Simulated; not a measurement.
## FePt: point defects

Start from a 16-atom supercell of FePt (space group P4/mmm, No. 123; a = 2.730 Å, c = 3.764 Å; ferromagnetic) at its relaxed geometry.

One neutral defect a cell, atoms relaxed at fixed cell.

Method: PBE (plane waves to 420 eV, PAW, spin-orbit coupling left out).

```json
[
 {"change": "perfect supercell", "largest displacement of a host atom from its site in the perfect cell": "–", "pressure": "0.1 GPa"},
 {"change": "As on a Pt site", "largest displacement of a host atom from its site in the perfect cell": "0.03 Å", "pressure": "-0.1 GPa"},
 {"change": "Te on a Fe site, symmetric start", "largest displacement of a host atom from its site in the perfect cell": "0.09 Å", "pressure": "9.4 GPa"},
 {"change": "Te on a Pt site, symmetric start", "largest displacement of a host atom from its site in the perfect cell": "0.07 Å", "pressure": "5.4 GPa"}
]
```

The magnetic state is the one reached from the starting moments; the real material's order can differ, and small cells can't hold many antiferromagnetic ones. In so small a cell the defect repeats every few ångströms: this is an ordered compound, not a dilute defect. Defects with a symmetric start kept the site's symmetry and may sit on a saddle; the others started slightly shaken.

The program is a first-principles code.
